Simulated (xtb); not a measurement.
xtb 6.7.1, GFN2-xTB: Sr(SH)(fmdH)(NH3)2 ([NH3]->[Sr]1(<-[NH3])([SH])[NH]C=[NH]->1), 17 atoms. The geometry is a generated start, not checked to be a minimum at this level.

```
Quantity                                                                                                       Result
------------------------  -------------------------------------------------------------------------------------------
method                                                                                                       GFN2-xTB
--acc                                                                                                     1 (default)
--etemp (K)                                                                                             300 (default)
detailed input (--input)  none: ANC optimiser, Lindh (1995) Hessian, microcycle=20, maxdispl=1.0, hlow=0.01 (default)
basis functions                                                                                                    50
valence electrons                                                                                                  42
```

```xyz
17

Sr     0.1470     0.6513     0.1369
S      2.2023     1.1280    -1.6832
H      3.2214     1.2064    -0.8418
C     -1.7383     0.8812     2.0158
N     -1.7222    -0.1746     1.2589
N     -0.8362     1.8135     1.8993
H     -2.5288     0.9925     2.7765
H     -2.4830    -0.8133     1.4520
H     -0.9710     2.5757     2.5504
N      1.9180    -1.8002     0.4833
H      1.7285    -2.2502    -0.4039
H      1.7952    -2.4903     1.2149
H      2.8925    -1.5166     0.4725
N     -0.9065    -0.0123    -2.5587
H     -1.6219     0.5503    -3.0080
H     -1.0819    -0.9833    -2.7903
H     -0.0149     0.2420    -2.9746
```

The structure is relaxed from this start with --opt LEVEL for the levels crude, sloppy, loose, lax, normal, tight, vtight, extreme, once each. Up to the end of the extreme run atoms move by at most 0.92 Å along an axis.

What is the loosest level that ends within 5 meV of the extreme run, and how many cycles does it take?

lax: 38 cycles against 58, ending 1.2 meV above.

```tsv
level	cycles	energy above the extreme run (meV)	gradient norm (eV/Å)
crude	1	63	0.17
sloppy	1	63	0.17
loose	1	63	0.17
lax	38	1.2	0.10
normal	40	0.78	0.022
tight	54	0.016	0.0091
vtight	57	under 0.01	0.0079
extreme	58	—	0.0074
```
